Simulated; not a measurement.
Consider interstitial H in monoclinic ZrO2 strained by -1.5 % along x and y, z held, charge state -1. The step: a concerted move, in which H travels most; the atom moves 3.05 Å along (0.56, 0.11, 0.27) of the unit cell; the moving atom starts with neighbours O at 2.13, O at 2.15, O at 2.17, O at 2.33, 2 O at 2.50; Zr at 1.98, Zr at 2.18, Zr at 2.23 Å and ends with O at 2.13, O at 2.15, O at 2.17, O at 2.33, 2 O at 2.50; Zr at 1.98, Zr at 2.18, Zr at 2.23 Å. DFT values are from the program (plane-wave PAW, 420 eV unless said) in a cell of 96 host sites, spin-restricted, static, with no finite-size correction. The charge state is imposed; whether it is stable for some Fermi level was not computed. Sites that were not tried may lie lower. At the saddle point on the k-point mesh, no electrons lie in the host's conduction band, and the defect's level in the gap is filled. For the PBE band: the saddle point's order was not checked, and it lies on a symmetry element of the cell, where a band can be held.

| Level | Forward barrier (eV) | Cost of the band or of the saddle's single point |
|---|---|---|
| PBE, the Γ point alone, band relaxed | 0.47 | around 30 core-minutes (rough) |
| PBE, a 2×2×2 k-point mesh shifted by half a step, same geometries | 0.48 | around 8 core-minutes (rough) |

The program is a first-principles code.
